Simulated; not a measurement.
The reference is GaN in the wurtzite structure (space group P6_3mc, No. 186; a = 3.1831 Å, c = 5.1836 Å).

Level of theory: r2SCAN (PAW; 500 eV plane waves; no SOC).

One change was made to it. Results:

| quantity | base | after |
|---|---|---|
| band gap | 2.35 eV | zero |
| density | 6.11 g/cm³ | 5.40 g/cm³ |
| c/a ratio | 1.628 | 1.738 |
| shortest interatomic distance | 1.946 Å | 1.981 Å |

### Question
What was done to the base?
A. N → P
B. Ga → Ge
C. N → C

### Answer
C, N → C. For comparison, the density in the other runs: N → P gives 4.13 g/cm³; Ga → Ge gives 5.34 g/cm³.

Stability against distortions was not tested. As relaxed here, GaC and GeN are hypothetical phases, not in the database extracts checked. For GaP in this form, whether it has been made was not checked. The final runs are not spin-polarised. GeN changed shape or symmetry markedly on relaxing and may have left the parent's structure type. This is not the structure that GaP has at room temperature and ambient pressure.
